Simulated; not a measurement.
Worked example: self-consistent single point of GaSb (F-43m, 2 atoms in the cell) in the unnamed code

Method: PBE, PAW files (plane waves; the unnamed code).

This input was run:

Unnamed-code input:
```yaml
# GaSb
crystal:
  lattice:
    - [0.000000, 3.141945, 3.141945]
    - [3.141945, 0.000000, 3.141945]
    - [3.141945, 3.141945, 0.000000]
  atoms:
    - { symbol: Ga, position: [0.000000, 0.000000, 0.000000] }
    - { symbol: Sb, position: [0.750000, 0.750000, 0.750000] }
kpoints:
  mp_grid: { grid: [9, 9, 9] }
hamiltonian:
  xc: pbe
  pseudopotentials: { paw: { folder: ./paw }, kind: paw }
scf:
  occupations: { method: gaussian, width: 0.1 eV }
output:
  forces: true
  eigenvalues: true
  stress: true
```

Output (repeated stretches shortened):

```
WARN basis.ecutwfc = 420 eV, the default
Pseudopotentials: kind: paw
Pseudopotential: Ga, paw, valence charge 13
Pseudopotential: Sb, paw, valence charge 15
Crystal: 2 atoms, lattice volume = 62.033 Å³
Basis set: ecut = 420 eV, 1243 PW (Γ), exchange–correlation on 60×60×60 points (8 copies of the dense FFT grid, shifted against one another)
Bands: 18, of which v1, the nominal top of the filled ones, is band 14 counted from 1 (13 counted from 0)
Symmetry: 24 space group operations
Space group: F-43m (ITA 216), of the structure as read, at distance tolerance 4.0e-5 Å
k-points: 35 of 729 (time reversal used)
Initial density: superposition of atomic densities (chi_scale 0.1, normalization cell, long waves kept (reshape's long-wave potential 0.00 eV rms))
Initial wavefunctions: pseudopotential atomic-orbital guess
Eigensolver: davidson
Functional: x = pbe(κ = 0.804, μ = 0.2195149727645171), c = pbe(β = 0.06672455060314922)
SCF iter   1: F=—  HF=-10267.966109 eV  |F-HF|=—  |Δ(HF+E_count)|=         —  Δρ=2.98e-2  dr2=3.82e-1  ethr=3.10e-3  ⟨swp⟩=5.9  Hψ=3291  notcnv=0
all-band conjugate gradients solve this SCF's bands
preconditioner: auto → none
SCF iter   2: F=—  HF=-10267.921999 eV  |F-HF|=—  |Δ(HF+E_count)|=   4.41e-2  Δρ=1.36e-2  dr2=7.03e-2  ethr=1.36e-3  ⟨swp⟩=2.1  Hψ=1054  notcnv=0
SCF iter   3: F=—  HF=-10267.928189 eV  |F-HF|=—  |Δ(HF+E_count)|=   6.19e-3  Δρ=5.70e-3  dr2=2.07e-2  ethr=2.51e-4  ⟨swp⟩=2.0  Hψ=1085  notcnv=0
SCF iter   4: F=—  HF=-10267.918528 eV  |F-HF|=—  |Δ(HF+E_count)|=   9.66e-3  Δρ=7.58e-4  dr2=1.72e-4  ethr=7.38e-5  ⟨swp⟩=2.0  Hψ=1084  notcnv=0
SCF iter   5: F=—  HF=-10267.918601 eV  |F-HF|=—  |Δ(HF+E_count)|=   7.33e-5  Δρ=3.34e-4  dr2=2.69e-5  ethr=6.13e-7  ⟨swp⟩=2.3  Hψ=1154  notcnv=0
SCF iter   6: F=—  HF=-10267.918608 eV  |F-HF|=—  |Δ(HF+E_count)|=   6.90e-6  Δρ=4.35e-5  dr2=8.58e-7  ethr=9.61e-8  ⟨swp⟩=2.0  Hψ=1122  notcnv=0
SCF iter   7: F=-10267.918608 eV  HF=-10267.918608 eV  |F-HF|=7.70e-8  |Δ(HF+E_count)|=   2.45e-7  Δρ=7.95e-6  dr2=3.72e-8  ethr=3.57e-10  ⟨swp⟩=7.0  Hψ=3371  notcnv=0
SCF 1 converged in 7 iterations: F = -10267.918608 eV  dr2 = 3.72e-8
SCF converged after 7 iterations
Free energy (F): -10267.918608 eV
Harris-Foulkes:  -10267.918608 eV  (|F-HF|=7.70e-8)
Internal energy: -10267.918379 eV  (E = F + TS)
E sigma→0 (E₀):  -10267.918493 eV
Entropy (-TS):   -0.000229 eV (-0.114 meV/atom)
Fermi energy:    6.846058 eV
--- Per-component energies (eV) ---
  E_band       = -281.613829
  E_kinetic    = 273.210088
  E_local      = -3484.769525  (includes V_loc(G=0)·N_el)
  E_nonlocal   = 296.478417
  E_hartree    = 1771.237523
  E_xc         = -160.631290
  E_vxc        = -144.727414  (∫ρ·V_xc dr)
  E_paw        = -6535.362002  (= ΣΔE_a)
  E_vpaw       = -764.277649  (= ΣTr[D̂ρ^β])
  E_aug_tail   = -0.000053  (compensation charges beyond the density's cutoff)
  E_ewald      = -2428.081536
  E_smearing   = -0.000229  (= −TS)
  E_closure    = -0.000000  (closes the sum)
  Σ components = -10267.918608   (vs F -10267.918608, Δ=0.00e0)
--- Forces (eV/Å), atoms counted from 1 ---
  atom   1  Ga    -0.00000000    -0.00000000     0.00000000
  atom   2  Sb     0.00000000    -0.00000000    -0.00000000
  max |Σ_I F_I| component: 1.82e-16 eV/Å
--- Stress (GPa, compression-positive) ---
       -1.377095      -0.000000       0.000000
       -0.000000      -1.377095       0.000000
       -0.000000       0.000000      -1.377095
  P = ⅓ Tr σ = -1.3771 GPa (-13.771 kbar)
  The stress holds the Pulay correction. Without it, at fixed plane waves, as pw.x and ABINIT print it: P = -1.3987 GPa
--- Band table (eV; the first three rows and the last of 35) ---
  k-point 0: bands = ["-21.8362", "-21.8362", "-21.8362", "-21.8230", "-21.8230", "-8.0528", "-8.0528", "-8.0528", "-8.0149", "-8.0149", "-4.1334", "6.3016", "6.8140", "6.8140", "6.8140", "9.6164", "9.6164", "9.6164"]
  k-point 1: bands = ["-21.8362", "-21.8360", "-21.8360", "-21.8229", "-21.8229", "-8.0552", "-8.0517", "-8.0517", "-8.0150", "-8.0150", "-4.0190", "4.9293", "6.6350", "6.6350", "7.5384", "9.8694", "9.8694", "9.9972"]
  k-point 2: bands = ["-21.8360", "-21.8354", "-21.8354", "-21.8227", "-21.8227", "-8.0612", "-8.0490", "-8.0490", "-8.0152", "-8.0152", "-3.6907", "3.2935", "6.2814", "6.2814", "7.5029", "10.3269", "10.3269", "11.2862"]
  k-point 34: bands = ["-21.8360", "-21.8344", "-21.8322", "-21.8232", "-21.8216", "-8.0815", "-8.0395", "-8.0358", "-8.0191", "-8.0148", "-2.0437", "0.5536", "3.7465", "4.2677", "9.9533", "10.5948", "11.1497", "12.4201"]
```

The run converged in 7 iterations.

The starting cell comes from a database of computed structures (which also holds hypothetical and non-ambient phases and stackings), without a prior relaxation at this level. Its lattice was rescaled by a random factor within 2.5 % of one. Spin-orbit coupling is off. The unnamed code's pressure includes its estimate of the finite-basis (Pulay) stress. The run gives no clean gap (levels at the Fermi energy touch, overlap or are partly filled at this smearing), which alone does not show that the compound is a metal.
